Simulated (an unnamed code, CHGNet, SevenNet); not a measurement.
**PbI₂ (R-3m, No. 166): properties by level of theory**

```
level (code)     lattice constant a (Å)  c axis length (Å)
---------------  ----------------------  -----------------
CHGNet 0.3.0                          …             23.791
CHGNet-r²SCAN                         …             22.206
SevenNet-0                        4.677                  …
SevenNet-l3i5                     4.679             23.538
PBEsol (unnamed code)                       …                  …
r²SCAN (unnamed code)                       …                  …
```

Task: What belongs in the gaps?

Result: 
- CHGNet 0.3.0, lattice constant a (Å): 4.648
- CHGNet-r²SCAN, lattice constant a (Å): 4.615
- SevenNet-0, c axis length (Å): 23.939
- PBEsol (unnamed code), lattice constant a (Å): 4.542
- PBEsol (unnamed code), c axis length (Å): 21.447
- r²SCAN (unnamed code), lattice constant a (Å): 4.630
- r²SCAN (unnamed code), c axis length (Å): 22.025

Caveats: for a layered or molecular solid the relaxed cell lies over 5 % above the published volume, where the minimum can be shallow (r²SCAN and all four machine-learned potentials, CHGNet and SevenNet); the cell comes from a level without a dispersion term, which matters for the spacing of layers, chains or molecules (PBEsol, r²SCAN, and the machine-learned potentials, which were trained on data from such functionals). The unnamed code's density-functional and Hartree–Fock values are scalar-relativistic unless marked +SOC, with PAW data made under PBE.

Computed values are for the static lattice.
